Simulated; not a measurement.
# ZrSiO₄ (space group I4_1/amd, No. 141)

```cif
data_O8Si2Zr2
_chemical_formula_sum 'O8 Si2 Zr2'
_space_group_name_H-M_alt 'P 1'
_space_group_IT_number 1
_cell_length_a 5.55906
_cell_length_b 5.55906
_cell_length_c 5.55906
_cell_angle_alpha 106.866
_cell_angle_beta 106.866
_cell_angle_gamma 114.818
loop_
_space_group_symop_operation_xyz
  'x, y, z'
loop_
_atom_site_label
_atom_site_type_symbol
_atom_site_fract_x
_atom_site_fract_y
_atom_site_fract_z
_atom_site_occupancy
O1 O 0.13688 0.32090 0.81597 1
O2 O 0.61312 0.92910 0.68403 1
O3 O 0.24507 0.92910 0.31597 1
O4 O 0.50493 0.32090 0.18403 1
O5 O 0.67910 0.86312 0.18403 1
O6 O 0.07090 0.75493 0.68403 1
O7 O 0.07090 0.38688 0.31597 1
O8 O 0.67910 0.49507 0.81597 1
Si1 Si 0.50000 0.50000 0.00000 1
Si2 Si 0.25000 0.75000 0.50000 1
Zr1 Zr 0.75000 0.25000 0.50000 1
Zr2 Zr 0.00000 0.00000 0.00000 1
```

Computed with an electronic-structure code, r2SCAN, PAW, cutoff 500 eV, no spin-orbit coupling. Γ-centred 6×6×6 mesh, Fermi–Dirac width 0.05 eV.

The volume per atom is 10.95 Å³ and the density is 4.63 g/cm³. The band gap is 5.25 eV, indirect, Γ → P–N (33 % along). The total energy comes out as -1186.428 eV/atom (σ→0; compares only within this code and set-up).

No phonon test of stability was made.
